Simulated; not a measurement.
# Response to strain in CdS

The parent structure is CdS in the zinc blende structure (space group F-43m, No. 216; a = 5.7566 Å). Axes: x, y, z lie along the cube axes.

Strains are applied to the cell and any free atomic positions relax.

All numbers come from DFT with LDA, PAW potentials and a 420 eV plane-wave cutoff, spin-orbit coupling left out.

Candidates:
(a) uniaxial strain ε_zz = +2.00 %
(b) uniaxial strain ε_zz = +1.50 %
(c) uniaxial strain ε_zz = +1.00 %
(d) uniaxial strain ε_zz = −3.00 %

Notes on the quantities. energy relative to the base: free energy F.

Order them by energy relative to the base, highest first.

(d) uniaxial strain ε_zz = −3.00 % (+5.6 meV/atom), (a) uniaxial strain ε_zz = +2.00 % (+2.4 meV/atom), (b) uniaxial strain ε_zz = +1.50 % (+1.4 meV/atom), (c) uniaxial strain ε_zz = +1.00 % (+0.6 meV/atom)

No phonon test of stability was made.
